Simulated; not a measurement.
A periodic model of amorphous Hf18O27N6: The frame is taken from the quench, at a set temperature of 300 K (mean kinetic temperature of the stretch 354 K), run with the CHGNet potential and a short-range wall. O and N atoms were pushed apart under 1.9 Å during the dynamics, to hinder bonds among them. The volume is set by the preparation, not predicted. It is a model cell: composition and starting density were chosen by hand, and all elements were melted together. The stretch lasted under a few ps.

```yaml
crystal:
  lattice:
    - [8.65905, 0.00000, 0.00000]
    - [0.00000, 8.65905, 0.00000]
    - [0.00000, 0.00000, 8.65905]
  atoms:
    - { symbol: Hf, position: [0.68391, 0.13361, 0.89432] }
    - { symbol: Hf, position: [0.34393, 0.80198, 0.03145] }
    - { symbol: Hf, position: [0.42804, 0.54168, 0.75384] }
    - { symbol: Hf, position: [0.26061, 0.16156, 0.81736] }
    - { symbol: Hf, position: [0.68048, 0.32745, 0.47915] }
    - { symbol: Hf, position: [0.96998, 0.89653, 0.01776] }
    - { symbol: Hf, position: [0.16573, 0.95984, 0.35363] }
    - { symbol: Hf, position: [0.44808, 0.21547, 0.17883] }
    - { symbol: Hf, position: [0.93389, 0.09285, 0.63443] }
    - { symbol: Hf, position: [0.49711, 0.96166, 0.58448] }
    - { symbol: Hf, position: [0.77563, 0.95811, 0.31745] }
    - { symbol: Hf, position: [0.98970, 0.29365, 0.21860] }
    - { symbol: Hf, position: [0.96298, 0.62684, 0.38240] }
    - { symbol: Hf, position: [0.72807, 0.71067, 0.69445] }
    - { symbol: Hf, position: [0.46211, 0.63171, 0.40036] }
    - { symbol: Hf, position: [0.73319, 0.51881, 0.08727] }
    - { symbol: Hf, position: [0.24971, 0.32061, 0.50606] }
    - { symbol: Hf, position: [0.04780, 0.50421, 0.82191] }
    - { symbol: O, position: [0.59057, 0.10169, 0.37809] }
    - { symbol: O, position: [0.23226, 0.19183, 0.30684] }
    - { symbol: O, position: [0.47695, 0.06352, 0.82410] }
    - { symbol: O, position: [0.00513, 0.05443, 0.19249] }
    - { symbol: O, position: [0.75340, 0.25312, 0.68980] }
    - { symbol: O, position: [0.63517, 0.58260, 0.87658] }
    - { symbol: O, position: [0.48478, 0.77488, 0.71714] }
    - { symbol: O, position: [0.24233, 0.60030, 0.90037] }
    - { symbol: O, position: [0.45409, 0.39330, 0.34634] }
    - { symbol: O, position: [0.15649, 0.78427, 0.17578] }
    - { symbol: O, position: [0.11974, 0.45075, 0.34293] }
    - { symbol: O, position: [0.73343, 0.95908, 0.68996] }
    - { symbol: O, position: [0.48892, 0.64796, 0.15510] }
    - { symbol: O, position: [0.40339, 0.32286, 0.70352] }
    - { symbol: O, position: [0.28203, 0.55522, 0.57011] }
    - { symbol: O, position: [0.35385, 0.83677, 0.43216] }
    - { symbol: O, position: [0.64731, 0.79881, 0.45175] }
    - { symbol: O, position: [0.74379, 0.97246, 0.07330] }
    - { symbol: O, position: [0.28908, 0.07810, 0.58090] }
    - { symbol: O, position: [0.92603, 0.59613, 0.61553] }
    - { symbol: O, position: [0.30424, 0.26424, 0.00741] }
    - { symbol: O, position: [0.19415, 0.92955, 0.90221] }
    - { symbol: O, position: [0.93541, 0.07623, 0.86264] }
    - { symbol: O, position: [0.41857, 0.98191, 0.14380] }
    - { symbol: O, position: [0.84932, 0.73234, 0.20406] }
    - { symbol: O, position: [0.91570, 0.71657, 0.87301] }
    - { symbol: O, position: [0.86823, 0.17410, 0.41313] }
    - { symbol: N, position: [0.81519, 0.45761, 0.32388] }
    - { symbol: N, position: [0.60247, 0.53636, 0.57796] }
    - { symbol: N, position: [0.08903, 0.28988, 0.68339] }
    - { symbol: N, position: [0.66042, 0.29537, 0.08135] }
    - { symbol: N, position: [0.95175, 0.42389, 0.03116] }
    - { symbol: N, position: [0.98154, 0.88984, 0.48221] }
```

The numbers are results of PBE, scalar-relativistic without spin-orbit coupling (plane waves to 420 eV, PAW), not measurements. Sampling: one k-point at (1/4, 1/4, 1/4); Fermi-Dirac width 0.02 eV; no spin polarisation.

### Question
What static pressure (without the ions' kinetic part) does the frame have on this sampling and cutoff?

### Answer
1.43 GPa

### Question
Give the DFT forces beside those of the CHGNet potential, and the mean absolute difference of the components.

### Answer

```csv
atom,Fx,Fy,Fz,Fx CHGNet,Fy CHGNet,Fz CHGNet
Hf1,1.63,0.14,1.00,1.00,0.12,0.96
Hf2,-0.11,-0.44,0.88,0.09,-0.41,0.68
Hf3,0.76,0.12,0.59,0.68,0.28,0.86
Hf4,-0.74,-1.89,0.79,-0.72,-1.47,0.27
Hf5,-0.65,1.57,-0.89,-0.41,0.97,-0.69
Hf6,0.61,-1.65,-1.23,0.48,-1.14,-1.07
Hf7,1.74,-0.35,-0.39,1.07,-0.44,-0.03
Hf8,0.08,-0.38,0.12,0.25,-0.41,-0.09
Hf9,-0.14,-0.16,-0.32,0.19,0.05,-0.30
Hf10,-0.24,-0.01,-0.01,-0.15,0.07,0.16
Hf11,0.39,-0.70,-0.80,0.42,-0.34,-0.49
Hf12,0.14,1.26,0.56,0.06,0.82,0.54
Hf13,1.24,-0.24,0.92,0.74,0.28,0.77
Hf14,1.61,-0.43,0.68,1.21,-0.56,0.52
Hf15,0.52,-0.17,-0.42,0.36,-0.04,-0.41
Hf16,0.17,0.72,-0.15,-0.05,0.46,-0.24
Hf17,0.59,1.63,0.10,0.36,1.30,-0.09
Hf18,-1.61,0.97,0.43,-1.16,0.66,0.48
O19,-0.69,0.50,1.31,-0.33,0.15,0.87
O20,-0.92,-0.83,0.25,-0.51,-0.75,0.16
O21,0.85,-0.51,-0.53,0.90,-0.39,-0.44
O22,-0.30,-0.58,0.04,-0.35,-0.46,0.10
O23,-0.28,-0.18,0.16,-0.25,-0.22,0.01
O24,0.13,-0.08,0.36,0.28,-0.20,0.38
O25,-0.64,0.51,0.54,-0.45,0.55,0.17
O26,0.42,-0.20,-0.46,0.08,-0.03,-0.33
O27,0.50,-1.09,0.88,0.29,-0.87,0.67
O28,-0.07,0.50,0.45,-0.23,0.55,0.35
O29,-0.54,0.53,-0.02,-0.48,0.25,0.01
O30,-0.86,-0.27,-0.25,-0.73,-0.22,-0.15
O31,0.39,0.00,0.85,0.25,0.05,0.70
O32,0.16,-1.27,-0.48,-0.16,-0.97,-0.33
O33,0.09,0.51,-1.03,0.04,0.31,-0.85
O34,-0.38,0.04,-0.14,-0.35,0.10,-0.13
O35,0.38,0.60,-0.36,0.22,0.68,-0.44
O36,-0.31,0.38,-0.39,-0.08,0.40,-0.12
O37,-0.67,-0.02,-0.84,-0.43,-0.20,-0.63
O38,0.03,-0.71,-0.41,0.11,-0.63,-0.24
O39,-0.32,1.08,0.80,0.05,0.83,0.87
O40,-0.33,0.96,-0.19,-0.32,0.75,-0.12
O41,-0.13,-0.09,1.36,-0.29,-0.13,1.09
O42,-0.05,0.77,0.03,-0.27,0.56,0.01
O43,0.04,1.28,-0.15,0.07,0.93,-0.08
O44,-0.17,-0.07,0.25,0.06,-0.04,0.28
O45,0.07,0.08,0.26,0.03,0.04,0.08
N46,-0.93,-0.85,-0.05,-0.67,-0.91,0.17
N47,0.18,-0.58,-0.98,0.11,-0.17,-0.81
N48,-0.18,0.12,0.45,-0.01,0.13,0.38
N49,-1.63,-1.53,-0.92,-1.16,-1.19,-0.89
N50,0.50,0.36,-1.75,0.29,0.37,-1.45
N51,-0.31,0.66,-0.92,-0.11,0.56,-1.12
```
(forces in eV/Å)
Mean absolute difference 0.180 eV/Å against an r.m.s. DFT component of 0.72 eV/Å.
